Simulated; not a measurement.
Consider the energy of one form of InP over another. The value is E(A) − E(B), in meV per atom.

A: InP (wurtzite, P6₃mc), 4 atoms in the cell; this is a cell whose start was taken from, or built on, an entry of a structure database, and that this text hasn't matched to a measured one, k-point mesh 12×12×6 on the run's own vectors.
```yaml
crystal:
  lattice:
    - [4.20748, 0.00000, 0.00000]
    - [-2.10374, 3.64378, 0.00000]
    - [0.00000, 0.00000, 6.90310]
  atoms:
    - { symbol: In, position: [0.66667, 0.33333, 0.50010] }
    - { symbol: In, position: [0.33333, 0.66667, 0.00010] }
    - { symbol: P, position: [0.66667, 0.33333, 0.87490] }
    - { symbol: P, position: [0.33333, 0.66667, 0.37490] }
```

B: InP (zinc blende, F-43m), 2 atoms in the cell, k-point mesh 10×10×10 on the run's own vectors.
```yaml
crystal:
  lattice:
    - [0.00000, 2.97991, 2.97991]
    - [2.97991, 0.00000, 2.97991]
    - [2.97991, 2.97991, 0.00000]
  atoms:
    - { symbol: In, position: [0.00000, 0.00000, 0.00000] }
    - { symbol: P, position: [0.25000, 0.25000, 0.25000] }
```

Plane-wave PAW calculations with the program, its default PAW set, cutoff 420 eV. The structures are at rest with PBE; other levels are single points on them. HSE06 runs on coarser k-point meshes, mended by the PBE difference between the two meshes. Neutral cells; Fermi-Dirac smearing of at most 0.05 eV in the solids, energies taken to zero width. The lattices are those relaxed with PBE, so at other levels the solids can be strained, which adds to the spread. A dispersion term (D3(BJ), or D4 for r2SCAN) was computed beside these levels and is taken off wherever the name lacks it. Static lattices, no vibrational contributions. Spin-orbit coupling is left out.

Question: What value does PBE give?

Answer: 5 meV/atom for A less B, so InP (zinc blende, F-43m) (B) lies lower.

Question: What do the other levels give, and how wide is the spread?

Answer: 
```json
[
 {"Level": "HSE06", "value (meV/atom)": "5", "less PBE": "0"}
]
```

The levels shown span only 0 meV/atom, too little to tell them apart.
